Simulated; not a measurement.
Start of a relaxation of (Ga,In)(As,P) alloy cell Ga9In7As9P7 (zinc blende start), prepared with a machine-learned potential:

```yaml
crystal:
  lattice:
    - [-5.82875, 5.82882, 5.82750]
    - [5.83303, -5.82937, 5.83233]
    - [5.83154, 5.83217, -5.82805]
  atoms:
    - { symbol: In, position: [0.00856, 0.25756, 0.74915] }
    - { symbol: In, position: [0.99466, 0.49280, 0.48844] }
    - { symbol: Ga, position: [0.99386, 0.73790, 0.24575] }
    - { symbol: In, position: [0.26419, 0.01519, 0.76224] }
    - { symbol: Ga, position: [0.01090, 0.01063, 0.01644] }
    - { symbol: Ga, position: [0.25832, 0.26210, 0.49988] }
    - { symbol: In, position: [0.24071, 0.48475, 0.24083] }
    - { symbol: Ga, position: [0.51020, 0.73724, 0.75579] }
    - { symbol: In, position: [0.25535, 0.75047, 0.00911] }
    - { symbol: In, position: [0.50065, 0.00442, 0.49531] }
    - { symbol: Ga, position: [0.49014, 0.24801, 0.24076] }
    - { symbol: Ga, position: [0.73262, 0.50217, 0.75113] }
    - { symbol: Ga, position: [0.49712, 0.48943, 0.98840] }
    - { symbol: Ga, position: [0.74871, 0.74394, 0.49772] }
    - { symbol: In, position: [0.75278, 0.00402, 0.25382] }
    - { symbol: Ga, position: [0.74398, 0.26005, 0.00912] }
    - { symbol: P, position: [0.26942, 0.49926, 0.00241] }
    - { symbol: As, position: [0.26510, 0.74767, 0.74920] }
    - { symbol: As, position: [0.23417, 0.00263, 0.48483] }
    - { symbol: P, position: [0.51156, 0.26691, 0.01598] }
    - { symbol: P, position: [0.25265, 0.23976, 0.25174] }
    - { symbol: P, position: [0.49427, 0.49367, 0.74899] }
    - { symbol: As, position: [0.50455, 0.74469, 0.50706] }
    - { symbol: As, position: [0.75206, 0.00677, 0.99233] }
    - { symbol: P, position: [0.50185, 0.01859, 0.24872] }
    - { symbol: As, position: [0.75301, 0.26803, 0.76665] }
    - { symbol: As, position: [0.73277, 0.49103, 0.49778] }
    - { symbol: As, position: [0.98643, 0.74874, 0.99892] }
    - { symbol: As, position: [0.74192, 0.73216, 0.24321] }
    - { symbol: As, position: [0.99141, 0.99083, 0.75548] }
    - { symbol: P, position: [0.01826, 0.25192, 0.49795] }
    - { symbol: P, position: [0.98782, 0.49665, 0.23486] }
```

Computed with PBE (plane waves to 420 eV, PAW). Scalar-relativistic, without spin–orbit coupling. Its k-point mesh 3×3×3, Fermi–Dirac width 0.01 eV.

Held fixed: nothing of the cell; free forces relaxed under 0.03 eV/Å.

What does it relax into, and how much energy is released?

The energy falls by 0.162 eV, and the end has space group P1.

```yaml
crystal:
  lattice:
    - [-5.83238, 5.83657, 5.83046]
    - [5.83348, -5.83501, 5.82999]
    - [5.83050, 5.83313, -5.82889]
  atoms:
    - { symbol: In, position: [0.00754, 0.25508, 0.75134] }
    - { symbol: In, position: [0.99650, 0.49578, 0.49153] }
    - { symbol: Ga, position: [0.98960, 0.74030, 0.24336] }
    - { symbol: In, position: [0.26042, 0.00940, 0.75731] }
    - { symbol: Ga, position: [0.00264, 0.00385, 0.00893] }
    - { symbol: Ga, position: [0.25366, 0.25530, 0.49655] }
    - { symbol: In, position: [0.24524, 0.48857, 0.24312] }
    - { symbol: Ga, position: [0.50993, 0.74232, 0.75317] }
    - { symbol: In, position: [0.25439, 0.75139, 0.00536] }
    - { symbol: In, position: [0.50039, 0.00556, 0.49930] }
    - { symbol: Ga, position: [0.49230, 0.24902, 0.24553] }
    - { symbol: Ga, position: [0.73629, 0.50312, 0.75177] }
    - { symbol: Ga, position: [0.50087, 0.49379, 0.99577] }
    - { symbol: Ga, position: [0.74720, 0.74178, 0.50046] }
    - { symbol: In, position: [0.75359, 0.00295, 0.25097] }
    - { symbol: Ga, position: [0.74683, 0.26027, 0.00617] }
    - { symbol: P, position: [0.26855, 0.50078, 0.00235] }
    - { symbol: As, position: [0.26679, 0.74921, 0.74874] }
    - { symbol: As, position: [0.23345, 0.99858, 0.48476] }
    - { symbol: P, position: [0.51107, 0.26427, 0.01480] }
    - { symbol: P, position: [0.24853, 0.23685, 0.24783] }
    - { symbol: P, position: [0.49536, 0.49507, 0.74979] }
    - { symbol: As, position: [0.50714, 0.74697, 0.50769] }
    - { symbol: As, position: [0.75174, 0.00627, 0.99098] }
    - { symbol: P, position: [0.50419, 0.01688, 0.25077] }
    - { symbol: As, position: [0.75261, 0.26901, 0.76487] }
    - { symbol: As, position: [0.73493, 0.49318, 0.50061] }
    - { symbol: As, position: [0.98554, 0.74829, 0.99841] }
    - { symbol: As, position: [0.74513, 0.73688, 0.24974] }
    - { symbol: As, position: [0.99160, 0.98820, 0.75352] }
    - { symbol: P, position: [0.01578, 0.25199, 0.49831] }
    - { symbol: P, position: [0.99020, 0.49907, 0.23616] }
```
